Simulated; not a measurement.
Take SrHfO3 in the cubic perovskite structure (space group Pm-3m, No. 221; a = 4.106 Å) as the base.

Now apply this change: a hydrostatic pressure of 3 GPa.

Levels (PAW, earlier PAW set): PBEsol (420 eV, no spin-orbit coupling); PBEsol+SOC (600 eV, with spin-orbit coupling).

The geometry is relaxed with PBEsol.

```
Property                        Value
--------------------  ---------------
PBEsol band gap               3.75 eV
PBEsol gap character  indirect, R → Γ
```

With PBEsol+SOC at the same geometry, the band gap falls by 0.08 eV, from 3.75 eV to 3.67 eV; the hole mass (degenerate bands, along [100]) amounts to 0.87, 2.2 mₑ (at R); the gap character remains indirect, R → Γ.

Single points use the geometry relaxed with PBEsol. Their cutoffs differ, which shifts pressures a little. The spin-orbit shifts are approximate. Spin-orbit coupling, missing from the scalar runs, can matter with Hf. Load acts through the strain it causes; cell and atoms are relaxed under it. Effective masses come from finite differences of ±0.01 Å⁻¹. No phonon test of stability was made. Many cubic perovskites are stable only at high temperature; tilts and polar distortions were not tested.
